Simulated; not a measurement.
Adsorption energy and surface dipole of F on the unreconstructed (001) surface of TiAl3 (top plane 2 Al), one in a 1x1 cell, started at the site 'top Al', worked from the runs' numbers; total energies count from the potentials' own zero.

All values below come from PBE (plane waves to 420 eV, PAW).

Slab: 11 atoms, 8.4 Å thick at the start under the adsorbate (thin: gaps and levels are the slab's own); k 8x8x1, smearing 0.1 eV, dipole-corrected; 4 atoms held, the rest relaxed; symmetry of the start imposed; no spin, no spin-orbit, no U, no dispersion correction.

```json
[
 {"quantity": "slab with the adsorbate", "value": "-10109.697 eV"},
 {"quantity": "clean slab, same cell and mesh", "value": "-9300.237 eV"},
 {"quantity": "reference, ½ F2(g)", "value": "-805.593 eV"},
 {"quantity": "area of the cell", "value": "14.79 Å²"},
 {"quantity": "shift of the top vacuum level on adsorption", "value": "2.527 eV"}
]
```

Task: What is the adsorption energy against this reference?

Result: E(slab + adsorbate) − E(slab) − E(reference) = -3.87 eV, so the adsorbate is more stable on the surface than in the reference, at a coverage of 6.76 a nm².

Task: What dipole does the adsorbate add along the outward normal (Helmholtz relation, ε₀ = 0.005526 e/(V·Å))?

Result: p = −ε₀·A·ΔV = -0.207 e·Å = -0.99 D; its negative end points to the vacuum, which raises the vacuum level.
